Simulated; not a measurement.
What uniaxial strain ε_xx = +1.06 % does to SiS2

Consider SiS2 (space group Ibam, No. 72; a = 6.366 Å, b = 11.113 Å, c = 5.593 Å; made of chains). Axes: x, y, z lie along a, b, c of the conventional cell.

Now apply this change: the cell is stretched by 1.06 % along x with no lateral relaxation, atoms relaxed at fixed cell.

Level of theory: PBE, PAW, cutoff 420 eV, no SOC. Γ-centred 8×8×8 mesh, Fermi–Dirac width 0.05 eV.

* **Volume per atom**: 33.32 Å³ (base 32.97 Å³)
* **Space group**: Ibam (No. 72) (base Ibam (No. 72))
* **Shortest interatomic distance**: 2.149 Å (base 2.149 Å)
* **Energy relative to the base (free energy F)**: 0.0 meV/atom
* **Pressure (mean of the normal stresses, compression positive)**: 0.00 GPa (base 0.00 GPa)
* **Band gap**: 3.11 eV (base 3.10 eV)
* **Gap character**: indirect, T → G₀–X (25 % along) (base indirect, T → G₀–X (25 % along))
* **Width of the top valence band**: 0.74 eV (base 0.75 eV)
* **Electron mass**: 1.3 mₑ along x, 1.5 mₑ along y, 0.80 mₑ along z (off the special points) (base 1.3 mₑ along a, 1.4 mₑ along b, 0.80 mₑ along c (off the special points))
* **Largest internal atomic displacement**: 0.011 Å
* **Stress (xx, yy, zz, yz, xz, xy; compression positive)**: (-0.01, 0.01, 0.00, 0.00, 0.00, 0.00) GPa

Final structure:

```
SiS2
1.0
   -3.21670     5.55665     2.79625
    3.21670    -5.55665     2.79625
    3.21670     5.55665    -2.79625
S Si
4 2
Cartesian
  2.05960   4.40560   2.79625
  1.15710  -1.15106   2.79625
  2.05960   6.70771   0.00000
  1.15710   1.15106   0.00000
  0.00000   0.00000   4.19438
  0.00000   0.00000   1.39813
```

Effective masses come from finite differences of ±0.01 Å⁻¹. No phonon test of stability was made. No dispersion term is included, though the crystal is made of layers, chains or molecules, so its spacings can come out too wide.
